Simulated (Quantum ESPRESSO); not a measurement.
Worked example: relaxation of the atoms of AgF2 (P1, 6 atoms in the cell) in Quantum ESPRESSO.

Computed with PBEsol, GBRV 1.5 ultrasoft (PBESOL) pseudopotentials (plane waves; Quantum ESPRESSO).

The input file:

```fortran
&CONTROL
  calculation = 'relax'
  prefix = 'AgF2'
  outdir = './work'
  pseudo_dir = './'
  verbosity = 'high'
  forc_conv_thr = 3.9e-03
/
&SYSTEM
  ibrav = 0
  nat = 6
  ntyp = 2
  ecutwfc = 40
  ecutrho = 320
  occupations = 'smearing'
  smearing = 'fermi-dirac'
  degauss = 0.0036749
/
&ELECTRONS
  conv_thr = 1.0d-9
/
&IONS
/
ATOMIC_SPECIES
Ag   107.8682  ag_pbesol_v1.4.uspp.F.UPF
F     18.9984  f_pbesol_v1.4.uspp.F.UPF
ATOMIC_POSITIONS {crystal}
Ag   -0.0085210000    0.4951800000    0.4962510000
Ag    0.0065060000    0.0182270000   -0.0043690000
F     0.7856270000    0.2117890000    0.2036560000
F     0.2374610000    0.7892290000    0.8031810000
F     0.2117030000    0.7071970000    0.2987860000
F     0.7672240000    0.2783780000    0.7024960000
K_POINTS {automatic}
7 4 4  0 0 0
CELL_PARAMETERS {bohr}
   6.9568188579     0.0000000000     0.0000000000
   0.0000000000     9.8065258539     0.0000000000
  -6.6719218577     0.0000000000     8.7320691534
```

The program printed (abridged):

```
     Self-consistent Calculation

     iteration #  1     ecut=    40.00 Ry     beta= 0.70

---- Real-time Memory Report at c_bands before calling an iterative solver
           225 MiB given to the printing process from OS
           125 MiB allocation reported by mallinfo(arena+hblkhd)
------------------

     total energy              =    -783.68607497 Ry
     estimated scf accuracy    <       2.31284119 Ry

     iteration #  2     ecut=    40.00 Ry     beta= 0.70

---- Real-time Memory Report at c_bands before calling an iterative solver
           355 MiB given to the printing process from OS
   [... lines left out ...]

---- Real-time Memory Report at c_bands before calling an iterative solver
           363 MiB given to the printing process from OS
           182 MiB allocation reported by mallinfo(arena+hblkhd)
------------------

     total energy              =    -784.98416815 Ry
     estimated scf accuracy    <          5.0E-09 Ry

     iteration # 13     ecut=    40.00 Ry     beta= 0.70

---- Real-time Memory Report at c_bands before calling an iterative solver
           364 MiB given to the printing process from OS
           182 MiB allocation reported by mallinfo(arena+hblkhd)
------------------
     End of self-consistent calculation

     the Fermi energy is     5.7145 ev

!    total energy              =    -784.98416815 Ry
     estimated scf accuracy    <          1.9E-10 Ry
     smearing contrib. (-TS)   =      -0.00223149 Ry
     internal energy E=F+TS    =    -784.98193666 Ry

     convergence has been achieved in  13 iterations

     Forces acting on atoms (cartesian axes, Ry/au):

     atom    1 type  1   force =    -0.01196620    0.02332426    0.02194061
     atom    2 type  1   force =    -0.00664918   -0.09301815    0.06089915
     atom    3 type  2   force =    -0.00427638   -0.00908628   -0.01316551
     atom    4 type  2   force =    -0.00364035    0.00195194   -0.00184217
     atom    5 type  2   force =     0.01455542    0.02032156   -0.01469647
   [... lines left out ...]
     Total force =     0.144462     Total SCF correction =     0.000017
     the Fermi energy is     5.6635 ev
!    total energy              =    -784.99987259 Ry
     Total force =     0.008051     Total SCF correction =     0.000014
     the Fermi energy is     5.6585 ev
!    total energy              =    -784.99997113 Ry
     Total force =     0.005936     Total SCF correction =     0.000012
     bfgs converged in   8 scf cycles and   7 bfgs steps
     Final energy             =    -784.9999711340 Ry
   [... lines left out ...]
Ag               0.0043730737       -0.0001136991        0.0001704380
F                0.7707116211        0.2081289987        0.1958408900
F                0.2399450427        0.7925354320        0.8062878638
F                0.2263333531        0.7077850021        0.3042456753
F                0.7576702879        0.2923365408        0.6921284311
End final coordinates

   JOB DONE.
```

The run converged. 

Summary of the result:
| Quantity | Value |
|---|---|
| Free energy E − TS | -10680.4687 eV |
| Fermi level (on the code's own zero) | 5.66 eV |
| Largest force (vector length) | 0.108 eV/Å |
| Relaxation steps | 7 |

The starting cell comes from a database of computed structures (which also holds hypothetical and non-ambient phases and stackings), without a prior relaxation at this level. It is a monoclinic P2_1/c cell, not the orthorhombic Pbca structure of ordinary AgF2, and its lattice was held fixed here. For this run, on top of that: atoms moved at random. The run was made without spin polarisation, so it describes a non-magnetic state, although Ag(II) is d9 and AgF2 is known as an antiferromagnet; energy, positions and levels all belong to that non-magnetic state. The run gives no clean gap (levels at the Fermi energy touch, overlap or are partly filled at this smearing), which alone does not show that the compound is a metal.

Cost on one core of a shared machine: roughly 9 min.
